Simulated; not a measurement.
The parent structure is CdS in the zinc blende structure (space group F-43m, No. 216; a = 5.927 Å). Axes: x, y, z lie along the cube axes.

Method: plane-wave PAW DFT at the PBE level (unnamed code 420 eV), no spin-orbit coupling.

Strains are applied to the cell and any free atomic positions relax.

One change was made to it. Results:

The energy stays essentially unchanged; the band gap decreases by 0.016 eV, from 1.04 eV to 1.03 eV; the valence-band top at Γ (three highest levels, from the VBM) becomes 0.00, 0.00, -0.01 eV (base: 0.00, 0.00, 0.00 eV); the pressure (mean of the normal stresses, compression positive) goes from zero to -0.26 GPa.

Problem. Which change produced these results?
A) uniaxial strain ε_zz = +0.50 %
B) uniaxial strain ε_zz = −2.50 %
C) uniaxial strain ε_zz = +3.00 %

Solution. A, uniaxial strain ε_zz = +0.50 %. For comparison, the energy relative to the base in the other runs: uniaxial strain ε_zz = +3.00 % gives +4.8 meV/atom; uniaxial strain ε_zz = −2.50 % gives +3.4 meV/atom.

No phonon test of stability was made.
